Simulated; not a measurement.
Starting structure for the (110) surface of germanium, P on one of 2 surface atoms, no caps (bottom of the slab: built like the top, H on every dangling bond, free).

```xyz
16
Lattice="4.0729 0.0000 0.0000 0.0000 5.7600 0.0000 0.0000 0.0000 30.0000" Properties=species:S:1:pos:R:3 pbc="T T T"
Ge     0.0000     0.0000     9.5315
Ge     2.0365     4.3200     9.5315
Ge     2.0365     2.8800    11.5680
Ge     0.0000     1.4400    11.5680
Ge     0.0000     0.0000    13.6044
Ge     2.0365     4.3200    13.6044
Ge     2.0365     2.8800    15.6409
Ge     0.0000     1.4400    15.6409
Ge     0.0000     0.0000    17.6774
Ge     2.0365     4.3200    17.6774
Ge     2.0365     2.8800    19.7138
Ge     0.0000     1.4400    19.7138
P      0.0000     0.0000    21.7503
Ge     2.0365     4.3200    21.7503
H      0.0000     0.9064     8.2497
H      2.0365     3.4136     8.2497
```

The numbers are results of PBE (plane waves to 420 eV, PAW), not measurements.

Slab: 16 atoms, 13.5 Å thick at the start with caps and adatoms (thin: gaps and levels are the slab's own); k 7x5x1, smearing 0.025 eV, dipole-corrected; 2 atoms held, the rest relaxed; start symmetry kept, larger cells not searched; spin-polarised, no spin-orbit, no U. Held atoms (counted from 1): 7, 8.

### Question
Which atoms move most when this structure relaxes, how far, and what energy is gained?

### Answer
the energy falls by 0.11 eV. In PBE it is, or lies within 0.01 eV a 1x1 cell of, the lowest of the 2 structures of its composition computed so far; subsurface sites and larger cells were not tried. Moves over a fifth of the largest (Å, atoms counted from 1):

```tsv
atom	Δx	Δy	Δz
Ge14	0.00	0.22	-0.09
P13	0.00	0.16	-0.01
H15	0.00	-0.04	0.05
H16	0.00	0.04	0.04
```

Path of the relaxation:

```csv
step,E − E_final (eV),largest force component (eV/Å)
1,0.114,0.599
2,0.005,0.169
3,0.000,0.046
4,0.000,0.008
```
